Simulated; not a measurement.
**A cell of 33 Å² of the (000-1) surface of 4H silicon carbide (H on every top atom; a constructed slab, bottom: 1 H on each bottom site), relaxed from a rattled start**

Host crystal: 4H silicon carbide, with a band gap (PBE, scalar-relativistic without spin-orbit coupling).

Level of theory: PBE (plane waves to 420 eV, PAW).

Model: 40-atom slab, 10.8 Å thick at the start with caps and adatoms (thin: gaps and levels are the slab's own), 4x4x1 mesh, Fermi-Dirac 0.01 eV, dipole correction, 20 atoms held, the rest relaxed; no spin, no spin-orbit, no U.

The energy gained by relaxation from the rattled start, counted against the symmetric supercell with the same H cover, is 0.000 eV and the cost is very roughly 6 core-minutes.
